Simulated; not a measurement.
BeS, thickness series

Consider BeS in the zinc blende structure (space group F-43m, No. 216; a = 4.8760 Å). Axes: x, y, z lie along the cube axes.

Free-standing slabs (2 atom(s) a layer) normal to [110] with 15 Å of vacuum; in-plane cell held at bulk.

Method: PBE, PAW, 420 eV (scalar-relativistic without spin-orbit coupling).

Notes on the quantities. excess energy per area of both faces: slab less bulk energy over the cell's area: twice a surface energy.

| case | gap character | excess energy per area of both faces | smallest direct gap | thickness between the outermost nuclei |
|---|---|---|---|---|
| base | – | – | 5.61 eV | – |
| 1 layer | direct at U | – | – | – |
| 2 layers | indirect, Γ → Γ–X (92 % along) | 0.88 J/m² | 4.60 eV | 1.88 Å |
| 3 layers | indirect, Z → X | 1.33 J/m² | 2.51 eV | 3.63 Å |
| 4 layers | indirect, Γ → X | 1.23 J/m² | 3.73 eV | 5.37 Å |
| 5 layers | indirect, Γ → X | 1.25 J/m² | 3.22 eV | 7.08 Å |
| 6 layers | indirect, Γ → X | 1.24 J/m² | 3.50 eV | 8.81 Å |
| 7 layers | indirect, Γ → X | 1.24 J/m² | 3.34 eV | 10.53 Å |

Slab and bulk use different k-meshes, which limits the precision of the excess energy. Whether these cells are dynamically stable was not tested. Labels are those of the standard path for the cell's own space group.
